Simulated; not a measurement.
Consider HfC in the rock salt structure (space group Fm-3m, No. 225; a = 4.6514 Å; relaxed with 0.1 eV smearing). Axes: x, y, z lie along the cube axes.

All numbers come from PBE (PAW; 420 eV plane waves; spin-orbit coupling left out).

Now apply this change: uniaxial strain ε_xx = −3.41 %, all other strain components held at zero, atoms relaxed at fixed cell.

How does this affect the stress?

The stress (xx, yy, zz, yz, xz, xy; compression positive) is (20.4, 3.7, 3.7, 0.0, 0.0, 0.0) GPa.

No symmetry-breaking start was tried, so stability is untested.
